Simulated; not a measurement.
A structure of BaSnO3/LaScO3 cubic perovskite (001) superlattice Ba5La3Sc4Sn4O24 on LaScO3, with like interfaces (LaScO3 held in this type, which need not be the stable form; untilted and non-polar, as the cell's symmetry holds it, where a distortion can lie lower) off equilibrium:

```
CELL_PARAMETERS angstrom
      4.07074     0.00000     0.00000
      0.00000     4.07074     0.00000
      0.00000     0.00000    33.40552
ATOMIC_POSITIONS crystal
  Ba 0.00000 0.00000 0.00000
  O  0.50000 0.50000 0.00000
  Sn 0.50000 0.50000 0.06372
  O  0.50000 0.00000 0.06372
  O  0.00000 0.50000 0.06372
  Ba 0.00000 0.00000 0.12744
  O  0.50000 0.50000 0.12744
  Sn 0.50000 0.50000 0.19117
  O  0.50000 0.00000 0.19117
  O  0.00000 0.50000 0.19117
  Ba 0.00000 0.00000 0.25489
  O  0.50000 0.50000 0.25489
  Sn 0.50000 0.50000 0.31861
  O  0.50000 0.00000 0.31861
  O  0.00000 0.50000 0.31861
  Ba 0.00000 0.00000 0.38233
  O  0.50000 0.50000 0.38233
  Sn 0.50000 0.50000 0.44605
  O  0.50000 0.00000 0.44605
  O  0.00000 0.50000 0.44605
  Ba 0.00000 0.00000 0.50977
  O  0.50000 0.50000 0.50977
  Sc 0.50000 0.50000 0.57210
  O  0.50000 0.00000 0.57210
  O  0.00000 0.50000 0.57210
  La 0.00000 0.00000 0.63303
  O  0.50000 0.50000 0.63303
  Sc 0.50000 0.50000 0.69396
  O  0.50000 0.00000 0.69396
  O  0.00000 0.50000 0.69396
  La 0.00000 0.00000 0.75489
  O  0.50000 0.50000 0.75489
  Sc 0.50000 0.50000 0.81582
  O  0.50000 0.00000 0.81582
  O  0.00000 0.50000 0.81582
  La 0.00000 0.00000 0.87675
  O  0.50000 0.50000 0.87675
  Sc 0.50000 0.50000 0.93767
  O  0.50000 0.00000 0.93767
  O  0.00000 0.50000 0.93767
```

These are PBE (plane waves to 420 eV, PAW) values and carry that method's errors. Spin–orbit coupling is left out. Its k-point mesh 9×9×1, Fermi–Dirac width 0.05 eV.

Q: What forces act on the atoms (eV/Å, in the order given), and what is the pressure?

A: 
| atom | Fx | Fy | Fz |
|---|---|---|---|
| Ba1 | 0.000 | 0.000 | -0.140 |
| O2 | 0.000 | 0.000 | 1.230 |
| Sn3 | 0.000 | 0.000 | -0.473 |
| O4 | 0.000 | 0.000 | 0.140 |
| O5 | 0.000 | 0.000 | 0.140 |
| Ba6 | 0.000 | 0.000 | -0.075 |
| O7 | 0.000 | 0.000 | 0.126 |
| Sn8 | 0.000 | 0.000 | -0.045 |
| O9 | 0.000 | 0.000 | 0.019 |
| O10 | 0.000 | 0.000 | 0.019 |
| Ba11 | 0.000 | 0.000 | 0.000 |
| O12 | 0.000 | 0.000 | 0.000 |
| Sn13 | 0.000 | 0.000 | 0.045 |
| O14 | 0.000 | 0.000 | -0.019 |
| O15 | 0.000 | 0.000 | -0.019 |
| Ba16 | 0.000 | 0.000 | 0.075 |
| O17 | 0.000 | 0.000 | -0.126 |
| Sn18 | 0.000 | 0.000 | 0.473 |
| O19 | 0.000 | 0.000 | -0.140 |
| O20 | 0.000 | 0.000 | -0.140 |
| Ba21 | 0.000 | 0.000 | 0.140 |
| O22 | 0.000 | 0.000 | -1.230 |
| Sc23 | 0.000 | 0.000 | -0.842 |
| O24 | 0.000 | 0.000 | 1.018 |
| O25 | 0.000 | 0.000 | 1.018 |
| La26 | 0.000 | 0.000 | -0.403 |
| O27 | 0.000 | 0.000 | 0.038 |
| Sc28 | 0.000 | 0.000 | -0.067 |
| O29 | 0.000 | 0.000 | 0.067 |
| O30 | 0.000 | 0.000 | 0.067 |
| La31 | 0.000 | 0.000 | 0.000 |
| O32 | 0.000 | 0.000 | 0.000 |
| Sc33 | 0.000 | 0.000 | 0.067 |
| O34 | 0.000 | 0.000 | -0.067 |
| O35 | 0.000 | 0.000 | -0.067 |
| La36 | 0.000 | 0.000 | 0.403 |
| O37 | 0.000 | 0.000 | -0.038 |
| Sc38 | 0.000 | 0.000 | 0.842 |
| O39 | 0.000 | 0.000 | -1.018 |
| O40 | 0.000 | 0.000 | -1.018 |

Pressure: 3.82 GPa.
